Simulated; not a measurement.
**ZnCu2SnS4: pressure series**

The parent structure is ZnCu$_{2}$SnS$_{4}$ (space group I-4, No. 82; a = 5.3737 Å, c = 10.7548 Å).

Cell and atoms are relaxed at each pressure.

The values are results of PBEsol, no SOC, not measurements.

Notes on the quantities. band gap: uncertain: the Fermi level lies in a band; the base alone.

| case | band gap | density |
|---|---|---|
| base | 0.11 eV | 4.70 g/cm³ |
| pressure 0.9 GPa | 0.14 eV | 4.75 g/cm³ |
| pressure 2.1 GPa | 0.18 eV | 4.82 g/cm³ |
| pressure 4.5 GPa | 0.25 eV | 4.94 g/cm³ |
| pressure 9 GPa | 0.37 eV | 5.15 g/cm³ |
| pressure 15 GPa | 0.51 eV | 5.38 g/cm³ |
| pressure 22.5 GPa | 0.65 eV | 5.64 g/cm³ |

Load acts through the strain it causes; cell and atoms are relaxed under it. Whether these cells are dynamically stable was not tested. Competing high-pressure phases were not computed. All final runs are without spin polarisation. A zero or small gap of ZnCu2SnS4 can be the functional's error rather than a property of the material.
